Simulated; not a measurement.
## A computed series for TiO2: point defects

Base system: a 12-atom supercell of TiO2 in the anatase structure (space group I4_1/amd, No. 141) at its relaxed geometry.

```yaml
crystal:
  lattice:
    - [-3.79880, 3.79880, 0.00000]
    - [1.89940, -1.89940, 4.85040]
    - [3.79880, 3.79880, 0.00000]
  atoms:
    - { symbol: Ti, position: [0.50000, 0.00000, 0.00000] }
    - { symbol: Ti, position: [0.00000, 0.00000, 0.50000] }
    - { symbol: Ti, position: [0.00000, 0.50000, 0.25000] }
    - { symbol: Ti, position: [0.50000, 0.50000, 0.75000] }
    - { symbol: O, position: [0.29355, 0.58709, 0.00000] }
    - { symbol: O, position: [0.79355, 0.58709, 0.50000] }
    - { symbol: O, position: [0.79355, 0.08709, 0.25000] }
    - { symbol: O, position: [0.29355, 0.08709, 0.75000] }
    - { symbol: O, position: [0.20645, 0.91291, 0.25000] }
    - { symbol: O, position: [0.70645, 0.91291, 0.75000] }
    - { symbol: O, position: [0.70645, 0.41291, 0.00000] }
    - { symbol: O, position: [0.20645, 0.41291, 0.50000] }
```

One neutral defect a cell, atoms relaxed at fixed cell.

The values are results of Kohn–Sham DFT with the PBE functional, run with PAW and 420 eV plane waves, no SOC, not measurements.

```json
[
 {"variant": "perfect supercell", "pressure": "0.0 GPa", "largest displacement of a host atom from its site in the perfect cell": "–"},
 {"variant": "S on a O site, symmetric start", "pressure": "16.9 GPa", "largest displacement of a host atom from its site in the perfect cell": "0.29 Å"},
 {"variant": "Ti interstitial (started 1.82 Å from the nearest host atom)", "pressure": "12.0 GPa", "largest displacement of a host atom from its site in the perfect cell": "0.38 Å"},
 {"variant": "C on a O site", "pressure": "6.7 GPa", "largest displacement of a host atom from its site in the perfect cell": "0.24 Å"},
 {"variant": "Ti vacancy, symmetric start", "pressure": "2.7 GPa", "largest displacement of a host atom from its site in the perfect cell": "0.56 Å"},
 {"variant": "Te on a O site, symmetric start", "pressure": "30.3 GPa", "largest displacement of a host atom from its site in the perfect cell": "0.56 Å"}
]
```

Other magnetic orders, which the real material may have, were not ruled out. The cell is small, so the values are those of an ordered compound at a high defect concentration; dilute-limit values will differ. The mesh was chosen for an insulator and is coarse for the gapless case. Defects with a symmetric start kept the site's symmetry and may sit on a saddle; the others started slightly shaken. Starting moments died away, wholly or in part, for S on a O site, Ti interstitial (started 1.82 Å from the nearest host atom) and Te on a O site; another magnetic solution may exist. No Hubbard U is applied, and correlation can decide whether such a compound is a metal. Spin-polarised in the final run: S on a O site, Ti interstitial (started 1.82 Å from the nearest host atom), C on a O site, Ti vacancy and Te on a O site; the other runs are not.
